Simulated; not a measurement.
**Si (diamond structure), cut as disc in (001) centred on a bond, 48 Si atoms under an ending of 50 H atoms, 1.23 nm across, dimers on {100} faces**

Method: PBE (plane waves to 420 eV, PAW).

k-points: zone centre alone; occupations: Fermi-Dirac, 0.020 eV; spin polarisation not allowed. No spin-orbit coupling.

 The relaxation kept the symmetry of its start, so a lower minimum of less symmetry isn't excluded.

Levels round the gap, from the highest filled one. The participation number counts the atoms that a level spreads over, the last column its weight on the outer atoms and the ending.

```json
[
 {"level": "filled, level 114", "E (eV)": "___", "participation number": "38", "weight": "0.70"},
 {"level": "filled, level 115", "E (eV)": "-0.45", "participation number": "41", "weight": "0.69"},
 {"level": "filled, level 116", "E (eV)": "-0.43", "participation number": "39", "weight": "0.90"},
 {"level": "filled, level 117", "E (eV)": "-0.41", "participation number": "32", "weight": "0.81"},
 {"level": "filled, level 118", "E (eV)": "-0.37", "participation number": "42", "weight": "0.69"},
 {"level": "filled, level 119", "E (eV)": "-0.26", "participation number": "54", "weight": "0.80"},
 {"level": "filled, level 120", "E (eV)": "-0.22", "participation number": "18", "weight": "0.41"},
 {"level": "filled, level 121", "E (eV)": "0.00", "participation number": "36", "weight": "0.69"},
 {"level": "empty, level 122", "E (eV)": "___", "participation number": "59", "weight": "0.78"},
 {"level": "empty, level 123", "E (eV)": "2.80", "participation number": "55", "weight": "0.80"},
 {"level": "empty, level 124", "E (eV)": "3.04", "participation number": "53", "weight": "0.72"},
 {"level": "empty, level 125", "E (eV)": "3.18", "participation number": "59", "weight": "0.77"},
 {"level": "empty, level 126", "E (eV)": "3.21", "participation number": "45", "weight": "0.67"},
 {"level": "empty, level 127", "E (eV)": "3.23", "participation number": "50", "weight": "0.67"},
 {"level": "empty, level 128", "E (eV)": "3.32", "participation number": "56", "weight": "0.76"},
 {"level": "empty, level 129", "E (eV)": "___", "participation number": "63", "weight": "0.78"}
]
```

### Question
Complete the blanks.

### Answer

- empty, level 122, E (eV): 2.75
- empty, level 129, E (eV): 3.32
- filled, level 114, E (eV): -0.50
